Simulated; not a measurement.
Starting structure for B on the (100) surface of germanium (p(2x2) alternately buckled dimers; a constructed slab, bottom: dihydride, held), one in a cell of 66 Å², started at the site 'hollow Ge-Ge-Ge-Ge over Ge at depth 3.2 Å'.

```
CELL_PARAMETERS angstrom
      8.14587     0.00000     0.00000
      0.00000     8.14587     0.00000
      0.00000     0.00000    30.50000
ATOMIC_POSITIONS crystal
  Ge 0.25000 0.00000 0.34812
  Ge 0.75000 0.00000 0.34812
  Ge 0.25000 0.50000 0.34812
  Ge 0.75000 0.50000 0.34812
  Ge 0.25000 0.25000 0.39534
  Ge 0.75000 0.25000 0.39534
  Ge 0.25000 0.75000 0.39534
  Ge 0.75000 0.75000 0.39534
  Ge 0.99798 0.25025 0.44210
  Ge 0.50202 0.24975 0.44210
  Ge 0.99798 0.74975 0.44210
  Ge 0.50202 0.75025 0.44210
  Ge 0.99146 0.00000 0.48903
  Ge 0.50156 0.00000 0.48925
  Ge 0.99844 0.50000 0.48925
  Ge 0.50854 0.50000 0.48903
  Ge 0.24535 0.00000 0.53298
  Ge 0.74599 0.00000 0.53930
  Ge 0.25465 0.50000 0.53298
  Ge 0.75401 0.50000 0.53930
  Ge 0.25000 0.25000 0.57925
  Ge 0.75000 0.25000 0.58772
  Ge 0.25000 0.75000 0.57925
  Ge 0.75000 0.75000 0.58772
  Ge 0.01083 0.23375 0.63209
  Ge 0.48917 0.26625 0.63209
  Ge 0.01083 0.76625 0.63209
  Ge 0.48917 0.73375 0.63209
  Ge 0.07854 0.00000 0.68573
  Ge 0.37519 0.00000 0.65713
  Ge 0.12481 0.50000 0.65713
  Ge 0.42146 0.50000 0.68573
  H  0.39806 0.00000 0.31517
  H  0.10194 0.00000 0.31517
  H  0.89806 0.00000 0.31517
  H  0.60194 0.00000 0.31517
  H  0.39806 0.50000 0.31517
  H  0.10194 0.50000 0.31517
  H  0.89806 0.50000 0.31517
  H  0.60194 0.50000 0.31517
  B  0.22687 0.23842 0.71130
```

All values below come from PBE (plane waves to 420 eV, PAW).

Slab: 41 atoms, 11.3 Å thick at the start with caps and adatoms under the adsorbate (thin: gaps and levels are the slab's own); k 3x3x1, smearing 0.01 eV, dipole-corrected; 24 atoms held, the rest relaxed; no symmetry held; spin-polarised, no spin-orbit, no U, no dispersion correction. Held atoms (counted from 1): 1, 2, 3, 4, 5, 6, 7, 8, 9, 10, 11, 12, 13, 14, 15, 16, 33, 34, 35, 36, 37, 38, 39, 40.

Q: Which atoms move most when this structure relaxes, how far, and what energy is gained?

A: the energy falls by 1.71 eV. The run ends with a moment of 0.0 μB a cell, a value that depends on the mesh. At the end it is bonded to 3 Ge. In PBE it is, or lies within 0.03 eV of, the lowest of the starts that converged. Moves over a fifth of the largest (Å, atoms counted from 1):

| atom | Δx | Δy | Δz |
|---|---|---|---|
| B41 | -1.35 | 0.11 | -0.58 |
| Ge31 | -0.11 | -0.13 | 0.67 |
| Ge25 | 0.11 | 0.17 | -0.30 |

Path of the relaxation:

```
step  E − E_final (eV)  largest force component (eV/Å)
----  ----------------  ------------------------------
1                1.709                           0.936
3                1.203                           0.436
5                0.854                           0.724
7                0.391                           0.750
10               0.039                           0.224
13               0.010                           0.078
15               0.002                           0.049
17               0.000                           0.029
```
